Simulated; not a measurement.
Consider this model of amorphous Si₆₄.

```yaml
crystal:
  lattice:
    - [11.31554, 0.26534, -0.31868]
    - [0.26534, 10.80071, 0.32032]
    - [-0.31868, 0.32032, 10.68159]
  atoms:
    - { symbol: Si, position: [0.35955, 0.82765, 0.30320] }
    - { symbol: Si, position: [0.11561, 0.91217, 0.91241] }
    - { symbol: Si, position: [0.29740, 0.01822, 0.95354] }
    - { symbol: Si, position: [0.52531, 0.69160, 0.37737] }
    - { symbol: Si, position: [0.44600, 0.99443, 0.80416] }
    - { symbol: Si, position: [0.67440, 0.37440, 0.53117] }
    - { symbol: Si, position: [0.73793, 0.78649, 0.84247] }
    - { symbol: Si, position: [0.68044, 0.42333, 0.74609] }
    - { symbol: Si, position: [0.81991, 0.03605, 0.96406] }
    - { symbol: Si, position: [0.62459, 0.63673, 0.74410] }
    - { symbol: Si, position: [0.40919, 0.33678, 0.13023] }
    - { symbol: Si, position: [0.79978, 0.36132, 0.16511] }
    - { symbol: Si, position: [0.00021, 0.84985, 0.26581] }
    - { symbol: Si, position: [0.17970, 0.76702, 0.37230] }
    - { symbol: Si, position: [0.95466, 0.85153, 0.04083] }
    - { symbol: Si, position: [0.91563, 0.17528, 0.45506] }
    - { symbol: Si, position: [0.43287, 0.67504, 0.01611] }
    - { symbol: Si, position: [0.14456, 0.45868, 0.97962] }
    - { symbol: Si, position: [0.32310, 0.50517, 0.69514] }
    - { symbol: Si, position: [0.81312, 0.14974, 0.14457] }
    - { symbol: Si, position: [0.21107, 0.86941, 0.56703] }
    - { symbol: Si, position: [0.59653, 0.91975, 0.14094] }
    - { symbol: Si, position: [0.58734, 0.76966, 0.56628] }
    - { symbol: Si, position: [0.34932, 0.44836, 0.48264] }
    - { symbol: Si, position: [0.88505, 0.86644, 0.71072] }
    - { symbol: Si, position: [0.46878, 0.19655, 0.29865] }
    - { symbol: Si, position: [0.08986, 0.79523, 0.73461] }
    - { symbol: Si, position: [0.96521, 0.47950, 0.09703] }
    - { symbol: Si, position: [0.64039, 0.61713, 0.06913] }
    - { symbol: Si, position: [0.32736, 0.04479, 0.31252] }
    - { symbol: Si, position: [0.63207, 0.94937, 0.92841] }
    - { symbol: Si, position: [0.59752, 0.42528, 0.16321] }
    - { symbol: Si, position: [0.05951, 0.45314, 0.30572] }
    - { symbol: Si, position: [0.06686, 0.12869, 0.87348] }
    - { symbol: Si, position: [0.99609, 0.24218, 0.65426] }
    - { symbol: Si, position: [0.85365, 0.73328, 0.36479] }
    - { symbol: Si, position: [0.64798, 0.08866, 0.25621] }
    - { symbol: Si, position: [0.68311, 0.16714, 0.62348] }
    - { symbol: Si, position: [0.84614, 0.57342, 0.78768] }
    - { symbol: Si, position: [0.22995, 0.55969, 0.32231] }
    - { symbol: Si, position: [0.67395, 0.73466, 0.24098] }
    - { symbol: Si, position: [0.74243, 0.05277, 0.45561] }
    - { symbol: Si, position: [0.77493, 0.84691, 0.52343] }
    - { symbol: Si, position: [0.87542, 0.35346, 0.83213] }
    - { symbol: Si, position: [0.16590, 0.13471, 0.17479] }
    - { symbol: Si, position: [0.34765, 0.30355, 0.78800] }
    - { symbol: Si, position: [0.93219, 0.53214, 0.44623] }
    - { symbol: Si, position: [0.49005, 0.17642, 0.69511] }
    - { symbol: Si, position: [0.30257, 0.53396, 0.11879] }
    - { symbol: Si, position: [0.39066, 0.22561, 0.49592] }
    - { symbol: Si, position: [0.98468, 0.06953, 0.26228] }
    - { symbol: Si, position: [0.26687, 0.24804, 0.98824] }
    - { symbol: Si, position: [0.42829, 0.65724, 0.79600] }
    - { symbol: Si, position: [0.84756, 0.66001, 0.00189] }
    - { symbol: Si, position: [0.19654, 0.17594, 0.70889] }
    - { symbol: Si, position: [0.10579, 0.23353, 0.35694] }
    - { symbol: Si, position: [0.52928, 0.46952, 0.38156] }
    - { symbol: Si, position: [0.13703, 0.56795, 0.76879] }
    - { symbol: Si, position: [0.39831, 0.87254, 0.09761] }
    - { symbol: Si, position: [0.21893, 0.09541, 0.50760] }
    - { symbol: Si, position: [0.98194, 0.47361, 0.66189] }
    - { symbol: Si, position: [0.86150, 0.08839, 0.75139] }
    - { symbol: Si, position: [0.41121, 0.83936, 0.66451] }
    - { symbol: Si, position: [0.82152, 0.36648, 0.38770] }
```

Method: PBE, scalar-relativistic without spin-orbit coupling (plane waves to 420 eV, PAW). Neutral PBE cell, which sets geometry, pressure and energy: sampling: a 2×2×2 Γ-centred mesh; Fermi-Dirac width 0.05 eV; no spin polarisation.

A CHGNet melt-quench gave the starting glass, which DFT then relaxed. The hot cell started wider than the set density and was brought back towards it in steps. It is the lowest in DFT energy of 2 quenches. It is a model cell: composition and starting density were chosen by hand, and all elements were melted together. No dispersion term was used. A short ab initio anneal came between quench and relaxation. Its density started from a set value of 2.21 and ended at 2.29 g/cm³. Cooling (nominally 120 K/ps over its main leg) ran many orders faster than in experiment, which tends to leave more defects and strain. Values belong to this one cell and scatter from quench to quench. Volume and shape were free in the relaxation.

Question: Give the pressure, the energy against reference phases and the spacing of the highest filled and lowest empty levels.

Answer: 
| Property | Result |
|---|---|
| Pressure on a 2×2×2 Γ-centred mesh | 0.01 GPa |
| Largest force and stress component on that mesh (the relaxation ran on one k-point at (1/4, 1/4, 1/4)) | 0.26 eV/Å and 0.3 GPa |
| Energy relative to silicon (lowest mix at this level among the phases computed, not always the ambient ones) | 0.307 eV/atom |
| Gap on a 2×2×2 Γ-centred mesh (PBE) | within the smearing (under twice its width) |

Question: At PBE and the zone centre, how localised are the states just below and above the Fermi level (participation number: the atoms over which a state spreads)?

Answer: The highest filled state is spread over 31.6 atoms' worth, largest on Si34, with weights by element (charge in smoothed Voronoi cells) Si 1.00. The lowest empty state is spread over 43.0 atoms' worth, largest on Si30, with weights by element (charge in smoothed Voronoi cells) Si 1.00.

The levels at the Fermi energy are partly filled. A closed spacing in one fast-quenched cell at PBE doesn't show the material to be a metal.

Neighbours within Si-Si 2.74 Å count as bonded.

A PBE run started with 1 μB on atoms that lack a bond or may hold spare charge lost its moments; other starts weren't tried.
